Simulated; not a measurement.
Start of a relaxation of AlN-ML on MoS2 (MoS2 trigonal-prismatic (1H); AlN-ML a predicted or substrate-bound sheet, here free; layers strained to one cell):

```yaml
crystal:
  lattice:
    - [3.15398, 0.00000, 0.00000]
    - [-1.57699, 2.73143, 0.00000]
    - [0.00000, 0.00000, 24.47000]
  atoms:
    - { symbol: S, position: [0.66667, 0.33333, 0.36780] }
    - { symbol: Mo, position: [0.33333, 0.66667, 0.43155] }
    - { symbol: S, position: [0.66667, 0.33333, 0.49530] }
    - { symbol: Al, position: [0.33333, 0.66667, 0.63220] }
    - { symbol: N, position: [0.66667, 0.33333, 0.63220] }
```

Calculation: PBE (plane waves to 420 eV, PAW). Spin–orbit coupling is left out; the runs are not spin-polarised. Its k-point mesh 12×12×1, Fermi–Dirac width 0.01 eV. A dipole correction is on.

Without a dispersion term the force test is met over a range of spacings. Held fixed: the whole cell; free forces relaxed under 0.012 eV/Å.

### Question
What does it relax into, and how much energy is released?

### Answer
The energy falls by 0.062 eV, and the end has space group P3m1, which the start had and the run cannot lower; the largest move of an atom within the cell is 0.654 Å (N5).

```yaml
crystal:
  lattice:
    - [3.15398, 0.00000, 0.00000]
    - [-1.57699, 2.73143, 0.00000]
    - [0.00000, 0.00000, 24.47000]
  atoms:
    - { symbol: S, position: [0.66667, 0.33333, 0.34947] }
    - { symbol: Mo, position: [0.33333, 0.66667, 0.41376] }
    - { symbol: S, position: [0.66667, 0.33333, 0.47805] }
    - { symbol: Al, position: [0.33333, 0.66667, 0.65885] }
    - { symbol: N, position: [0.66667, 0.33333, 0.65892] }
```
